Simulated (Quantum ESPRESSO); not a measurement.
Output of a Quantum ESPRESSO run (abridged):

```
     G-vector sticks info
     --------------------
     sticks:   dense  smooth     PW     G-vecs:    dense   smooth      PW
     Sum        3721    2971    837               149893   107333   15937

     bravais-lattice index     =            8
     lattice parameter (alat)  =      30.1728  a.u.
     unit-cell volume          =    3138.1858 (a.u.)^3
     number of atoms/cell      =           20
     number of atomic types    =            3
     number of electrons       =       160.00
     number of Kohn-Sham states=           96
     kinetic-energy cutoff     =      40.0000  Ry
     charge density cutoff     =     200.0000  Ry
     scf convergence threshold =      1.0E-10
     mixing beta               =       0.7000
     number of iterations used =            8  plain     mixing
     Exchange-correlation= SLA  PZ   NOGX NOGC
                           (   1   1   0   0   0   0   0)

     crystal axes: (cart. coord. in units of alat)
               a(1) = (   1.000000   0.000000   0.000000 )
               a(2) = (   0.000000   0.255588   0.000000 )
               a(3) = (   0.000000   0.000000   0.446982 )

     reciprocal axes: (cart. coord. in units 2 pi/alat)
               b(1) = (  1.000000  0.000000  0.000000 )
               b(2) = (  0.000000  3.912539  0.000000 )
               b(3) = (  0.000000  0.000000  2.237225 )

     ./la_lda_v1.uspp.F.UPF
     Pseudo is Ultrasoft + core correction, Zval = 11.0
     Using radial grid of  995 points,  8 beta functions with:
     Q(r) pseudized with  8 coefficients,  rinner =    1.700   1.700   1.700
                                                       1.700   1.700   1.700
                                                       1.700

     ./s_lda_v1.4.uspp.F.UPF
     Pseudo is Ultrasoft + core correction, Zval =  6.0
     Using radial grid of  907 points,  6 beta functions with:
     Q(r) pseudized with  8 coefficients,  rinner =    1.300   1.300   1.300
   [... lines left out ...]
                       cart. coord. in units 2pi/alat
        k(    1) = (   0.0000000   0.0000000   0.0000000), wk =   0.0666667
        k(    2) = (   0.0000000   0.0000000   0.7457416), wk =   0.1333333
        k(    3) = (   0.0000000   0.7825079   0.0000000), wk =   0.1333333
        k(    4) = (   0.0000000   0.7825079   0.7457416), wk =   0.2666667
        k(    5) = (   0.0000000   1.5650157   0.0000000), wk =   0.1333333
        k(    6) = (   0.0000000   1.5650157   0.7457416), wk =   0.2666667
        k(    7) = (  -0.5000000   0.0000000   0.0000000), wk =   0.0666667
        k(    8) = (  -0.5000000   0.0000000   0.7457416), wk =   0.1333333
        k(    9) = (  -0.5000000   0.7825079   0.0000000), wk =   0.1333333
        k(   10) = (  -0.5000000   0.7825079   0.7457416), wk =   0.2666667
        k(   11) = (  -0.5000000   1.5650157   0.0000000), wk =   0.1333333
        k(   12) = (  -0.5000000   1.5650157   0.7457416), wk =   0.2666667

     Dense  grid:   149893 G-vectors     FFT dimensions: ( 144,  36,  64)

     Smooth grid:   107333 G-vectors     FFT dimensions: ( 128,  32,  60)

     Initial potential from superposition of free atoms

     starting charge     159.7705, renormalised to     160.0000

     negative rho (up, down):  6.703E-01 0.000E+00
     Self-consistent Calculation

     iteration #  1     ecut=    40.00 Ry     beta= 0.70
     Davidson diagonalization with overlap
     ethr =  1.00E-02,  avg # of iterations =  2.0

     negative rho (up, down):  6.290E-01 0.000E+00

     total energy              =   -1140.72157729 Ry
     estimated scf accuracy    <       3.99167041 Ry

     iteration #  2     ecut=    40.00 Ry     beta= 0.70
     Davidson diagonalization with overlap
     ethr =  2.49E-03,  avg # of iterations =  8.1

     negative rho (up, down):  4.313E-01 0.000E+00

     total energy              =   -1134.20333929 Ry
     estimated scf accuracy    <      51.33755903 Ry

     iteration #  3     ecut=    40.00 Ry     beta= 0.70
     Davidson diagonalization with overlap
     ethr =  2.49E-03,  avg # of iterations =  8.7

     negative rho (up, down):  3.941E-01 0.000E+00

     total energy              =   -1142.74613764 Ry
     estimated scf accuracy    <       2.19400658 Ry

   [... 16 blocks of this kind left out ...]

     iteration # 20     ecut=    40.00 Ry     beta= 0.70
     Davidson diagonalization with overlap
     ethr =  5.64E-13,  avg # of iterations =  4.0

     negative rho (up, down):  4.952E-01 0.000E+00

     total energy              =   -1142.96763387 Ry
     estimated scf accuracy    <          2.6E-10 Ry

     iteration # 21     ecut=    40.00 Ry     beta= 0.70
     Davidson diagonalization with overlap
     ethr =  1.62E-13,  avg # of iterations =  5.2

     negative rho (up, down):  4.952E-01 0.000E+00
     End of self-consistent calculation

          k = 0.0000 0.0000 0.0000 ( 13429 PWs)   bands (ev):

   -23.1333 -23.1253 -23.1052 -23.0966 -23.0224 -23.0217 -22.9603 -22.9601
    -9.6647  -9.6644  -9.2847  -9.2635  -7.3126  -7.2614  -7.1843  -7.0276
    -6.9704  -6.8031  -6.7810  -6.7623  -6.6835  -6.6620  -6.6582  -6.6426
    -6.6049  -6.5716  -6.5625  -6.5355  -6.4952  -6.4521  -6.4511  -6.4490
    -6.0248  -5.8896  -5.2999  -5.2302  -2.9606  -2.7890  -2.7294  -2.4544
    -2.1273  -2.0294  -2.0001  -1.8836   4.4306   4.7290   4.7721   4.9955
     5.0301   5.1601   5.1606   5.1783   5.2062   5.4002   5.4637   5.6500
     5.6590   5.7921   5.8175   6.0375   6.0838   6.1281   6.3466   6.4958
     6.5290   6.5694   6.6009   6.7592   6.7791   7.1090   7.2107   7.3285
     7.3379   7.5806   7.6221   7.6247   7.6539   7.6779   7.8757   8.0500
    10.0750  10.4127  10.4350  10.6537  11.3419  11.3660  11.4209  11.4855
    11.5148  11.5173  11.5570  11.6366  11.6498  11.6971  11.8027  11.8058

          k = 0.0000 0.0000 0.7457 ( 13401 PWs)   bands (ev):

   -23.1277 -23.1234 -23.1035 -23.0993 -23.0232 -23.0230 -22.9626 -22.9624
    -9.6675  -9.6668  -9.2844  -9.2741  -7.2762  -7.2166  -7.1789  -7.0606
    -6.8768  -6.8583  -6.7618  -6.7513  -6.6812  -6.6696  -6.6197  -6.6003
    -6.5886  -6.5770  -6.5729  -6.5580  -6.5429  -6.5274  -6.4552  -6.4532
    -6.0244  -5.9396  -5.2693  -5.2624  -2.7915  -2.6243  -2.6237  -2.4068
    -2.2370  -2.2063  -2.0930  -2.0806   4.4689   4.6694   4.9338   4.9752
     5.1312   5.1362   5.1829   5.2380   5.4127   5.4251   5.4655   5.4962
     5.5702   5.8694   5.9307   6.0146   6.2215   6.4033   6.4296   6.5284
     6.5669   6.5807   6.6681   6.6956   6.8977   7.0505   7.1205   7.1839
     7.2820   7.3214   7.3341   7.4179   7.6012   7.6078   7.6624   7.8650
    10.4053  10.4686  10.5720  10.8619  11.1190  11.2924  11.2960  11.3978
    11.5123  11.6384  11.6702  11.6852  11.7007  11.7009  11.7332  11.7655

   [... 10 blocks of this kind left out ...]

     the Fermi energy is     9.7189 ev

!    total energy              =   -1142.96763388 Ry
   [... lines left out ...]
     atom    9 type  2   force =    -0.00119129   -0.00000000    0.00336333
     atom   10 type  2   force =     0.00119129    0.00000000   -0.00336333
     atom   11 type  2   force =     0.00119129    0.00000000    0.00336333
     atom   12 type  2   force =    -0.00119129    0.00000000   -0.00336333
     atom   13 type  2   force =    -0.00249243   -0.00000000   -0.00191517
     atom   14 type  2   force =     0.00249243   -0.00000000    0.00191517
     atom   15 type  2   force =     0.00249243    0.00000000   -0.00191517
     atom   16 type  2   force =    -0.00249243    0.00000000    0.00191517
     atom   17 type  3   force =    -0.00001948    0.00000000    0.00130562
     atom   18 type  3   force =     0.00001948    0.00000000   -0.00130562
     atom   19 type  3   force =     0.00001948    0.00000000    0.00130562
     atom   20 type  3   force =    -0.00001948   -0.00000000   -0.00130562

     Total force =     0.028569     Total SCF correction =     0.000005

     negative rho (up, down):  4.952E-01 0.000E+00
          total   stress  (Ry/bohr**3)                   (kbar)     P=      -47.10
  -0.00029273   0.00000000   0.00000000          -43.06        0.00        0.00
   0.00000000  -0.00033078   0.00000000            0.00      -48.66        0.00
   0.00000000   0.00000000  -0.00033700            0.00        0.00      -49.57

   JOB DONE.
```

### Question
Write an input that gives this output. The lines left out hold the structure and the smearing: the crystal is La2S2O in space group Pnma, with Gaussian smearing of 0.000734986 Ry and these inequivalent sites (fractional coordinates):

```
La    0.03874    0.75    0.20863
La    0.17301    0.75    0.75921
S     0.10661    0.25    0.51417
S     0.17374    0.25    0.04207
O     0.03305    0.75    0.86663
```

### Answer
Other spellings and defaults could give the same log, and not every line can be read from it. The input that was run (DFT, LDA (PZ), plane waves, GBRV 1.5 ultrasoft (LDA) pseudopotentials):

```fortran
&control
    calculation = 'scf'
    prefix = 'La2S2O'
    outdir = './tmp/'
    pseudo_dir = './'
    tprnfor = .true.
    tstress = .true.
/
&system
    ibrav = 8
    celldm(1) = 30.17280350
    celldm(2) = 0.2555884851
    celldm(3) = 0.4469823558
    nat = 20
    ntyp = 3
    ecutwfc = 40
    ecutrho = 200
    occupations = 'smearing'
    smearing = 'gauss'
    degauss = 0.000734986
/
&electrons
    conv_thr = 1.0d-10
    mixing_beta = 0.7
/
ATOMIC_SPECIES
La   138.9055  la_lda_v1.uspp.F.UPF
S     32.0600  s_lda_v1.4.uspp.F.UPF
O     15.9990  o_lda_v1.2.uspp.F.UPF
ATOMIC_POSITIONS crystal
La    0.03874000    0.75000000    0.20863000
La    0.96126000    0.25000000    0.79137000
La    0.46126000    0.25000000    0.70863000
La    0.53874000    0.75000000    0.29137000
La    0.17301000    0.75000000    0.75921000
La    0.82699000    0.25000000    0.24079000
La    0.32699000    0.25000000    0.25921000
La    0.67301000    0.75000000    0.74079000
S     0.10661000    0.25000000    0.51417000
S     0.89339000    0.75000000    0.48583000
S     0.39339000    0.75000000    0.01417000
S     0.60661000    0.25000000    0.98583000
S     0.17374000    0.25000000    0.04207000
S     0.82626000    0.75000000    0.95793000
S     0.32626000    0.75000000    0.54207000
S     0.67374000    0.25000000    0.45793000
O     0.03305000    0.75000000    0.86663000
O     0.96695000    0.25000000    0.13337000
O     0.46695000    0.25000000    0.36663000
O     0.53305000    0.75000000    0.63337000
K_POINTS automatic
2 5 3  0 0 0
```

The starting cell comes from a database of computed structures (which also holds hypothetical and non-ambient phases and stackings), without a prior relaxation at this level. With a pressure of about -5 GPa the cell is away from its equilibrium volume at this level.
